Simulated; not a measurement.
Take TaC in the rock salt structure (space group Fm-3m, No. 225; a = 4.4623 Å; relaxed with 0.1 eV smearing) as the base. Axes: x, y, z lie along the cube axes.

Computed with Kohn–Sham DFT with the r2SCAN functional, run with PAW and 500 eV plane waves, scalar-relativistic without spin-orbit coupling.

Base values:

```
Quantity                         Value
-----------------------------  -------
Pressure                       0.0 GPa
Shortest interatomic distance  2.231 Å
```

The change: uniaxial strain ε_yy = +0.54 %, all other strain components held at zero, atoms relaxed at fixed cell.

Q: Predict the new energy relative to the base.

A: The energy increases by 0.7 meV/atom.

Q: What happens to the pressure?

A: The pressure (mean of the normal stresses, compression positive) goes from zero to -1.8 GPa.

Q: Estimate the effect on the shortest interatomic distance.

A: The shortest interatomic distance remains 2.231 Å.

Whether these cells are dynamically stable was not tested. All final runs are without spin polarisation. An odd electron count without spin: TaC.
